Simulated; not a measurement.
Starting structure for the (10-13) surface of hcp Lu in its 1x1 cell, outermost plane spacing 1.30 Å in the ideal cut.

```xyz
14
Lattice="3.5068 0.0000 0.0000 -1.7534 10.6236 0.0000 0.0000 0.0000 27.0000" Properties=species:S:1:pos:R:3 pbc="T T T"
Lu     0.0000     2.4389     8.1634
Lu     0.0000     5.5802     9.4650
Lu     0.0000    10.4580     9.7254
Lu     1.7534     2.9757    11.0270
Lu     1.7534     7.8534    11.2873
Lu     0.0000     0.3712    12.5889
Lu     0.0000     5.2489    12.8492
Lu     0.0000     8.3903    14.1508
Lu     1.7534     2.6444    14.4111
Lu     1.7534     5.7857    15.7127
Lu     0.0000     0.0398    15.9730
Lu     0.0000     3.1812    17.2746
Lu     0.0000     8.0589    17.5350
Lu     1.7534     0.5767    18.8366
```

Calculation: PBE (plane waves to 420 eV, PAW).

Model: 14-atom slab, 10.7 Å thick at the start, 11x4x1 mesh, Fermi-Dirac 0.1 eV, dipole correction, all atoms relaxed; held to the part of the start's symmetry that mesh and held atoms allow; no spin, no spin-orbit, no U.

Q: Which atoms move most when this structure relaxes, how far, and what energy is gained?

A: the energy falls by 0.19 eV. Moves over a fifth of the largest (Å, atoms counted from 1):

```tsv
atom	Δx	Δy	Δz
Lu1	0.00	-0.13	0.27
Lu14	0.00	0.13	-0.27
Lu3	0.00	-0.18	-0.08
Lu12	0.00	0.18	0.08
Lu5	0.00	-0.02	0.08
Lu10	0.00	0.02	-0.08
Lu6	0.00	0.00	-0.07
Lu9	0.00	0.00	0.07
```

Path of the relaxation:

```tsv
step	E − E_final (eV)	largest force component (eV/Å)
1	0.185	0.510
2	0.018	0.140
3	0.003	0.035
5	0.000	0.022
6	0.000	0.005
```
